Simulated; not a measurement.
Start of a relaxation of zinc blende AlN, (111) cell, strained to GaN (AlN held in this type, which need not be the stable form; held in plane at the lattice of GaN):

```yaml
crystal:
  lattice:
    - [3.21632, 0.00000, 0.00000]
    - [-1.60816, 2.78542, 0.00000]
    - [0.00000, 0.00000, 7.43683]
  atoms:
    - { symbol: Al, position: [0.00000, 0.00000, 0.00000] }
    - { symbol: N, position: [0.00000, 0.00000, 0.25000] }
    - { symbol: Al, position: [0.33333, 0.66667, 0.33333] }
    - { symbol: N, position: [0.33333, 0.66667, 0.58333] }
    - { symbol: Al, position: [0.66667, 0.33333, 0.66667] }
    - { symbol: N, position: [0.66667, 0.33333, 0.91667] }
```

All values below come from PBE (plane waves to 420 eV, PAW). Scalar-relativistic, without spin–orbit coupling. Its k-point mesh 12×12×4, Fermi–Dirac width 0.01 eV.

Held fixed: cell quantities a, b, angles; free forces relaxed under 0.01 eV/Å.

**Question.** What does it relax into, and how much energy is released?

**Answer.** The energy falls by 0.046 eV, and the end has space group R3m, which the start had and the run cannot lower.

```yaml
crystal:
  lattice:
    - [3.21632, 0.00000, 0.00000]
    - [-1.60816, 2.78542, 0.00000]
    - [0.00000, 0.00000, 7.54215]
  atoms:
    - { symbol: Al, position: [0.00000, 0.00000, 0.99828] }
    - { symbol: N, position: [0.00000, 0.00000, 0.25172] }
    - { symbol: Al, position: [0.33333, 0.66667, 0.33161] }
    - { symbol: N, position: [0.33333, 0.66667, 0.58506] }
    - { symbol: Al, position: [0.66667, 0.33333, 0.66494] }
    - { symbol: N, position: [0.66667, 0.33333, 0.91839] }
```
